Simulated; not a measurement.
The complex Mo vacancy + H interstitial + H interstitial in bcc Mo (the Mo site; off centre in the vacancy; off centre in the vacancy) and its isolated parts, neutral cells.

Method: PBE, PAW (plane waves to 420 eV). Cell and caveats: 54-site cell; 4×4×4 shifted k-points; not converged in cell size; the relaxation kept the symmetry of the starting site.

```
defect                                        charge  E_f, elements as references (eV)
--------------------------------------------  ------  --------------------------------
Mo vacancy                                         0                              2.96
H interstitial                                     0                              0.51
H interstitial                                     0                              0.51
Mo vacancy + H interstitial + H interstitial       0                              2.12
```

Binding energy, the parts less the complex: 2.96 + 0.51 + 0.51 − (2.12) = 1.86 eV, bound.
